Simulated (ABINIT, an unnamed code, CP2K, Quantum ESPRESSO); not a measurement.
One structure in several programs: NaBeO3 (Pm-3m, 5 atoms in the cell)

Relaxation of the cell without spin polarisation. The cubic symmetry holds the atoms at their sites, so only the lattice constant changes. By charge count this composition leaves holes in the O 2p shell; magnetic or distorted states were not tried.

```
NaBeO3
1.0
    3.50610     0.00000     0.00000
    0.00000     3.50610     0.00000
    0.00000     0.00000     3.50610
Na Be O
1 1 3
Direct
  0.00000   0.00000   0.00000
  0.50000   0.50000   0.50000
  0.50000   0.50000   0.00000
  0.00000   0.50000   0.50000
  0.50000   0.00000   0.50000
```

Shared settings, as the unnamed code writes them: kpoints.mp_grid.grid = 6 6 6; scf.occupations.method = fermi_dirac; scf.occupations.width = 0.05 eV. Potentials and cutoffs stand in the table.

```csv
code,model,final volume (Å³/atom),cutoff
ABINIT,"LDA (PW92), PAW (JTH v2.0 LDA PAW)",8.23,30 Ha
Quantum ESPRESSO,"LDA (PZ), GBRV 1.5 ultrasoft (LDA) pseudopotentials",8.25,40 Ry
CP2K,"LDA (Pade form), GPW, DZVP-MOLOPT-SR-GTH basis, GTH-PADE potentials (GTH_POTENTIALS)",8.33,grid 950 Ry
unnamed code,"LDA (PW92), PAW files made with PBE",8.20,default
```

The spread over the programs that give each value: final volume within 0.13 Å³/atom.

CP2K uses small atom-centred bases, whose incompleteness enters pressures, forces and empty levels differently from a plane-wave cutoff. The same LDA comes in different parametrisations, which differ slightly. The programs treat the finite-basis stress differently while the cell relaxes: the unnamed code adds an estimate of it, ABINIT smooths its cutoff (ecutsm).

The starting cell comes from a database of computed structures (which also holds hypothetical and non-ambient phases and stackings), without a prior relaxation at this level. Its lattice was rescaled by a random factor within 2.5 % of one.

Left out of this page: GPAW (not drawn, or without a comparable value); SIESTA (failed or unconverged).

Keys are those of the unnamed code.
